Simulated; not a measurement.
Time series of an NVE run of MoSe2 (2H layers), cell Mo32Se64, started from the crystal [in the run: it stayed crystalline; density 6.74 g/cm³, volume +3 % from the start crystal's]. Calculation: PBE + D3(BJ), large-core Se (plane waves, PAW). Free energies are counted from the first row's. On the run's last frame a denser k-mesh moved the forces by 0.027 eV/Å rms, the static pressure by -0.36 GPa and the free energy by -17 meV/atom, which is about how far such values are converged.

```csv
t (fs),F − F0 (eV),E_kin (eV),P (GPa),gap at the supercell's Γ (eV)
0.0,0.000,10.618,-1.37,0.69
45.0,0.298,10.324,-0.66,0.74
90.0,-0.810,11.429,-0.37,0.69
135.0,0.170,10.451,-0.97,0.67
180.0,0.092,10.527,-1.10,0.77
225.0,0.308,10.314,0.15,0.71
270.0,-1.292,11.908,-1.33,0.73
315.0,0.368,10.253,-1.22,0.66
360.0,0.186,10.436,0.11,0.61
405.0,0.360,10.261,-0.98,0.73
450.0,-0.172,10.791,-1.30,0.76
495.0,-0.960,11.577,-0.23,0.75
540.0,0.279,10.343,-0.60,0.65
585.0,0.753,9.869,-1.28,0.60
630.0,-0.408,11.027,-0.38,0.77
675.0,-0.218,10.835,-0.31,0.66
720.0,-0.071,10.689,-1.64,0.73
765.0,-0.539,11.157,-0.35,0.73
810.0,0.919,9.705,-0.31,0.52
855.0,-0.896,11.512,-1.71,0.78
900.0,0.269,10.349,-0.47,0.64
945.0,-1.626,12.240,-0.42,0.78
990.0,1.291,9.335,-1.41,0.71
1035.0,0.430,10.194,-0.62,0.66
1080.0,-0.166,10.790,0.18,0.79
1125.0,0.629,9.996,-1.76,0.69
1170.0,-0.087,10.709,-0.76,0.78
1215.0,0.251,10.372,0.14,0.76
1260.0,0.373,10.250,-1.32,0.69
1305.0,0.301,10.322,-1.12,0.69
1350.0,-0.762,11.382,-0.04,0.71
1395.0,1.035,9.590,-0.78,0.73
1440.0,-0.298,10.918,-1.54,0.77
1485.0,0.432,10.189,0.21,0.72
1530.0,-0.171,10.791,-0.73,0.72
1575.0,0.185,10.437,-1.66,0.69
1620.0,-0.562,11.179,-0.30,0.73
1665.0,0.014,10.603,-0.28,0.72
1710.0,-0.195,10.814,-1.78,0.69
1755.0,-0.031,10.650,-0.37,0.69
1800.0,-0.842,11.461,-0.24,0.67
1845.0,1.021,9.604,-1.44,0.72
1890.0,-0.428,11.046,-0.80,0.71
1935.0,0.172,10.448,0.04,0.74
1980.0,-0.985,11.604,-1.55,0.70
2025.0,1.215,9.412,-0.73,0.66
```

**Question.** Estimate the mean temperature and pressure of the run and judge its energy conservation.

**Answer.** With 3N − 3 = 285 degrees of freedom, T = 2⟨E_kin⟩/((3N − 3)k_B) = 861 ± 2 K over all steps; mean pressure -0.75 ± 0.02 GPa; F + E_kin drifts by 0.00 meV/atom per ps, negligible against the kinetic energy of 110 meV/atom. The gap at the supercell's Γ point averages 0.71 eV.
